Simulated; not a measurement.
Where the default PAW files enter, the runs use the earlier of the program's two default sets.

The decay constant κ of evanescent states in the gap governs leakage through a thin film.

Given:

```yaml
crystal:
  lattice:
    - [4.48280, 0.00000, 0.00000]
    - [0.00000, 6.33964, 0.00000]
    - [2.24140, 3.16982, 2.24140]
  atoms:
    - { symbol: Mg, position: [0.50000, 0.25000, 0.00000] }
    - { symbol: Mg, position: [0.50000, 0.75000, 0.00000] }
    - { symbol: Si, position: [0.00000, 0.00000, 0.00000] }
```

Space group of this cell: Fm-3m. The cell is taken as given.

Transport runs along the normal of the first two printed cell vectors, the (110) plane of the conventional cell.

No gap correction and no spin-orbit coupling; mid-gap is the computed energy nearest the middle.

Q: Estimate the band gap and the smallest decay constant κ at mid-gap that the program with r2SCAN returns for this system.

A: Gap 0.45 eV on a 14×14×14 mesh; κ = 0.078 1/Å, at the zone centre.
